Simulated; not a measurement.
An unnamed-code run: PbTiO3 with a change (holes 2.0×10^21 cm⁻³); PBE, PAW, 420 eV (unnamed code; no spin-orbit coupling).

Input:

Unnamed-code input:
```yaml
crystal:
  lattice:
    - [3.9664438505, 0, 0]
    - [0, 3.9664438505, 0]
    - [0, 0, 3.9664438505]
  atoms:
    - { symbol: Pb, position: [0, 0, 0] }
    - { symbol: Ti, position: [0.5, 0.5, 0.5] }
    - { symbol: O, position: [0, 0.5, 0.5] }
    - { symbol: O, position: [0.5, 0.5, 0] }
    - { symbol: O, position: [0.5, 0, 0.5] }
basis: { ecutwfc: 420, ecutrho_ratio: 4, xc_grid: 2, fft_grid_basis: typed }
kpoints: { mp_grid: { grid: [12, 12, 12] } }
hamiltonian:
  xc: pbe
  dispersion: none
  pseudopotentials: { kind: paw }
total_charge: 0.124806
scf: { occupations: { method: fermi_dirac, width: 0.0259 }, convergence: { dr2_threshold: 0.0000000005 } }
relax: { f_tol: 0.005, max_steps: 30 }
output: { forces: true, stress: true }
checkpoint: { write: state.ck, write_every: 1000 }
```

Output:

```
Relaxation: its limit of steps is 30 (relax.max_steps)
WARN dft: RAYON_NUM_THREADS=1 ignored (pool sized by the plan → 1); use --threads N
Pseudopotentials: kind: paw
Pseudopotential: Pb, paw, valence charge 14
Pseudopotential: Ti, paw, valence charge 12
Pseudopotential: O, paw, valence charge 6
Functional definition: PBE
Crystal: 5 atoms, lattice volume = 62.403 Å³
Basis set: ecut = 420 eV, 1213 PW (Γ), exchange–correlation on 54×54×54 points (8 copies of the dense FFT grid, shifted against one another)
Bands: 27, of which v1, the nominal top of the filled ones, is band 22 counted from 1 (21 counted from 0)
Symmetry: 48 space group operations
Space group: Pm-3m (ITA 221), of the structure as read, at distance tolerance 4.0e-5 Å
k-points: 84 of 1728
Initial density: superposition of atomic densities (neutral atoms scaled as one to the charged cell's electrons …
Initial wavefunctions: pseudopotential atomic-orbital guess
Eigensolver: davidson
Functional: x = pbe(κ = 0.804, μ = 0.2195149727645171), c = pbe(β = 0.06672455060314922)
SCF iter   1: F=—  HF=-16113.631101 eV  |F-HF|=—  |Δ(HF+E_count)|=         —  Δρ=8.37e-3  dr2=5.40e-2  ethr=1.77e-3  ⟨swp⟩=6.7  Hψ=10805  notcnv=0
all-band conjugate gradients solve this SCF's bands
preconditioner: auto → Kerker (q_TF=auto, 2.573 Å⁻¹)
SCF iter   2: F=—  HF=-16113.620967 eV  |F-HF|=—  |Δ(HF+E_count)|=   1.01e-2  Δρ=4.21e-3  dr2=1.61e-2  ethr=1.23e-4  ⟨swp⟩=2.0  Hψ=3280  notcnv=0  defer=84
SCF iter   3: F=—  HF=-16113.616895 eV  |F-HF|=—  |Δ(HF+E_count)|=   4.07e-3  Δρ=6.28e-4  dr2=5.00e-4  ethr=3.67e-5  ⟨swp⟩=2.2  Hψ=3799  notcnv=0  defer=84
SCF iter   4: F=—  HF=-16113.616855 eV  |F-HF|=—  |Δ(HF+E_count)|=   3.97e-5  Δρ=2.20e-4  dr2=3.34e-5  ethr=1.14e-6  ⟨swp⟩=2.3  Hψ=3289  notcnv=0  defer=84
SCF iter   5: F=—  HF=-16113.616139 eV  |F-HF|=—  |Δ(HF+E_count)|=   7.16e-4  Δρ=7.32e-5  dr2=6.71e-6  ethr=7.62e-8  ⟨swp⟩=2.0  Hψ=3841  notcnv=0  defer=84
SCF iter   6: F=—  HF=-16113.616140 eV  |F-HF|=—  |Δ(HF+E_count)|=   8.76e-7  Δρ=2.35e-5  dr2=3.31e-7  ethr=1.53e-8  ⟨swp⟩=2.0  Hψ=2961  notcnv=0  defer=84
SCF iter   7: F=—  HF=-16113.616141 eV  |F-HF|=—  |Δ(HF+E_count)|=   1.06e-6  Δρ=8.62e-6  dr2=5.09e-8  ethr=7.54e-10  ⟨swp⟩=2.3  Hψ=3472  notcnv=0  defer=84
SCF iter   8: F=—  HF=-16113.616141 eV  |F-HF|=—  |Δ(HF+E_count)|=   3.15e-9  Δρ=2.13e-6  dr2=2.24e-9  ethr=1.16e-10  ⟨swp⟩=2.0  Hψ=3436  notcnv=0  defer=84
SCF iter   9: F=-16113.616141 eV  HF=-16113.616141 eV  |F-HF|=8.37e-11  |Δ(HF+E_count)|=  3.15e-10  Δρ=4.63e-7  dr2=8.33e-11  ethr=1.14e-12  ⟨swp⟩=4.9  Hψ=8105  notcnv=0
SCF 1 converged in 9 iterations: F = -16113.616141 eV  dr2 = 8.33e-11
relax step   1: F+E_penalty+E_count = -16113.61614103 eV  Δ(F+E_penalty+E_count) = +0.000e0 eV  max|allowed force component| = 2.135e-29 eV/Å  Δτ_max = 0.0000 Å  (9 SCF iters, accepted)
the relaxation is at rest under the 48 symmetry operations that the run kept from its start: a minimum is not shown …
SCF converged after 9 iterations
Free energy (F): -16113.616141 eV
Harris-Foulkes:  -16113.616141 eV  (|F-HF|=8.37e-11)
Internal energy: -16113.612650 eV  (E = F + TS)
E sigma→0 (E₀):  -16113.614395 eV
Entropy (-TS):   -0.003491 eV (-0.698 meV/atom)
Fermi energy:    10.134481 eV
--- Per-component energies (eV) ---
  E_band       = -168.832604
  E_kinetic    = 1080.177244
  E_local      = -2586.144400  (includes V_loc(G=0)·N_el)
  E_nonlocal   = 495.997528
  E_hartree    = 989.916079
  E_xc         = -540.830608
  E_vxc        = -538.218220  (∫ρ·V_xc dr)
  E_paw        = -11919.795369  (= ΣΔE_a)
  E_vpaw       = -600.484318  (= ΣTr[D̂ρ^β])
  E_aug_tail   = 0.007485  (compensation charges beyond the density's cutoff)
  E_ewald      = -3632.940609
  E_smearing   = -0.003491  (= −TS)
  E_closure    = 0.000000  (closes the sum)
  E_deformation_potential = 2.352446  (in the stress; not in F)
  Σ components = -16113.616141   (vs F -16113.616141, Δ=0.00e0)
  [band-id]    e_kinetic+e_local+e_nonlocal+2·e_hartree+e_vxc+e_vpaw+e_augmentation_tail = -168.832524   (vs E_band -168.832604, Δ=8.05e-5)
--- Forces (eV/Å), atoms counted from 1 ---
  atom   1  Pb    -0.00000000     0.00000000    -0.00000000
  atom   2  Ti    -0.00000000     0.00000000     0.00000000
  atom   3  O      0.00000000     0.00000000     0.00000000
  atom   4  O      0.00000000    -0.00000000     0.00000000
  atom   5  O      0.00000000    -0.00000000     0.00000000
  max |Σ_I F_I| component: 3.31e-29 eV/Å
--- Stress (GPa, compression-positive) ---
        0.593721       0.000000       0.000000
        0.000000       0.593721       0.000000
        0.000000       0.000000       0.593721
  P = ⅓ Tr σ = 0.5937 GPa (5.937 kbar)
  The stress holds the Pulay correction. Without it, at fixed plane waves, as pw.x and ABINIT print it: P = 0.0199 GPa
  The stress includes no estimate of the error left by incomplete SCF convergence: none is made for charged cells with PAW potentials.
--- Band table ---
  band table: none
--- Relaxed structure (1 steps of the walk, 1 accepted, 0 SCFs on fresh bases) ---
  F+E_penalty+E_count = -16113.61614103 eV   max|allowed force component| = 2.135e-29 eV/Å
  atoms:
    - { symbol: Pb, position: [0.0, 0.0, 0.0] }
    - { symbol: Ti, position: [0.5, 0.5, 0.5] }
    - { symbol: O, position: [0.0, 0.5, 0.5] }
    - { symbol: O, position: [0.5, 0.5, 0.0] }
    - { symbol: O, position: [0.5, 0.0, 0.5] }
```

Charged cell with a jellium background: band edges are those of the host's band count, energies are not comparable with the neutral cell, and many-body gap narrowing is missing. Spin-orbit coupling, missing from the scalar runs, can matter with Pb. Stability against distortions was not tested. All final runs are without spin polarisation. The cell was made from PbTiO₃ in the cubic perovskite structure (space group Pm-3m, No. 221) by this change: holes 2.0×10^21 cm⁻³. Many cubic perovskites are stable only at high temperature; tilts and polar distortions were not tested. This is not the structure that PbTiO3 has at room temperature and ambient pressure.
